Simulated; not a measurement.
Base system: CaC₂ (space group C2/c, No. 15; a = 6.5202 Å, b = 4.0835 Å, c = 7.2909 Å, α = γ = 90.00°, β = 106.08°; a cell from a computed database, its experimental status unchecked).

Now apply this change: every lattice vector is shortened by 0.29 %, atoms relaxed at fixed cell.

Levels (PAW): PBEsol (420 eV, scalar-relativistic without spin-orbit coupling); r2SCAN (500 eV, scalar-relativistic without spin-orbit coupling); HSE06 (420 eV, no SOC).

At the geometry relaxed with PBEsol, these levels gave the following band gaps, in shuffled order: (a) 2.16 eV, (b) 1.70 eV, (c) 3.12 eV.

Problem. Match each gap to its level.

Solution. (a) r2SCAN; (b) PBEsol; (c) HSE06.

Single points use the geometry relaxed with PBEsol. HSE06 gaps are upper bounds (no full band path). The cells carry an imposed strain or load. No phonon test of stability was made.
